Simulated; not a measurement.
A structure of bcc Mo (1 1 1) on rock-salt PbS (1 1 1) (film strained to the substrate, faces as cut) off equilibrium:

```yaml
crystal:
  lattice:
    - [4.24864, 0.00000, 0.10340]
    - [-2.12432, 3.67943, -0.09406]
    - [2.93407, -1.22628, 24.30886]
  atoms:
    - { symbol: Pb, position: [0.94848, 0.01719, 0.10821] }
    - { symbol: Pb, position: [0.18568, 0.74614, 0.25125] }
    - { symbol: Pb, position: [0.41721, 0.45756, 0.39460] }
    - { symbol: Pb, position: [0.72944, 0.32707, 0.54325] }
    - { symbol: S, position: [0.30610, 0.68388, 0.02712] }
    - { symbol: S, position: [0.58073, 0.37703, 0.16931] }
    - { symbol: S, position: [0.81046, 0.09944, 0.31319] }
    - { symbol: S, position: [0.05615, 0.83275, 0.45490] }
    - { symbol: Mo, position: [0.34172, 0.72135, 0.64452] }
    - { symbol: Mo, position: [0.02627, 0.03780, 0.61325] }
    - { symbol: Mo, position: [0.95857, 0.09495, 0.72868] }
    - { symbol: Mo, position: [0.65051, 0.40975, 0.68702] }
    - { symbol: Mo, position: [0.57572, 0.46414, 0.81026] }
    - { symbol: Mo, position: [0.26754, 0.78002, 0.76925] }
    - { symbol: Mo, position: [0.19173, 0.83056, 0.89203] }
    - { symbol: Mo, position: [0.88359, 0.14777, 0.85210] }
    - { symbol: Mo, position: [0.81070, 0.19232, 0.97055] }
    - { symbol: Mo, position: [0.50084, 0.51170, 0.93336] }
```

Method: PBE (plane waves to 420 eV, PAW). Spin–orbit coupling is left out; the runs are not spin-polarised. Its k-point mesh 9×9×1, Fermi–Dirac width 0.05 eV.

What forces act on the atoms (eV/Å, in the order given), and what is the pressure?


| atom | Fx | Fy | Fz |
|---|---|---|---|
| Pb1 | -0.107 | 0.081 | 0.035 |
| Pb2 | -0.005 | -0.039 | 0.094 |
| Pb3 | 0.004 | 0.201 | 0.011 |
| Pb4 | -0.011 | -0.008 | 0.253 |
| S5 | 0.391 | -0.210 | -0.060 |
| S6 | -0.090 | 0.003 | 0.009 |
| S7 | 0.035 | 0.018 | -0.107 |
| S8 | 0.013 | -0.155 | -0.028 |
| Mo9 | -0.015 | -0.067 | 0.445 |
| Mo10 | -0.014 | 0.267 | 0.339 |
| Mo11 | 0.004 | -0.052 | -0.671 |
| Mo12 | 0.011 | -0.078 | 0.318 |
| Mo13 | 0.100 | -0.098 | -0.585 |
| Mo14 | -0.005 | -0.026 | 0.577 |
| Mo15 | -0.062 | 0.027 | -0.153 |
| Mo16 | 0.010 | -0.028 | 0.566 |
| Mo17 | -0.343 | 0.210 | -0.425 |
| Mo18 | 0.085 | -0.046 | -0.618 |

Pressure: 2.27 GPa.
